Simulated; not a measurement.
Band offset of Si/ZnS (110) on Si by the potential line-up, from a (110) superlattice of 7 layers of Si and 7 of ZnS (both in the zinc blende type), in-plane lattice that of Si strained by +2 %; the cell holds Si14Zn7S7. Offsets are the edge of ZnS less that of Si.

Values marked by level come from PBE (plane waves to 420 eV, PAW); r2SCAN (plane waves to 500 eV, PAW); HSE06 (plane waves to 420 eV, PAW); HSE06 with spin-orbit coupling (plane waves to 420 eV, PAW). Geometries and values that name no level are of the first. Values not marked SOC have no spin–orbit coupling; PBE gaps are too small against experiment. Its k-point mesh 6×4×1, Fermi–Dirac width 0.01 eV. HSE06 ran on meshes of its own (4×3×1, 5×4×5, 4×3×5); its edges and gaps are taken over the mesh and over extra points off it, mostly where PBE has its edges.

```json
[
 {"quantity (eV)": "valence edge over the bulk's mean potential (HSE06)", "Si": "4.207", "ZnS": "1.299"},
 {"quantity (eV)": "conduction edge over the same (HSE06)", "Si": "5.232", "ZnS": "4.213"}
]
```

In the superlattice the mean electrostatic potential energy in ZnS lies +1.201 eV against that in Si (PBE).

### Question
Work out the offsets.

### Answer
Valence: 1.299 − (4.207) + (+1.201) = -1.71 eV. Conduction: 4.213 − (5.232) + (+1.201) = +0.18 eV.
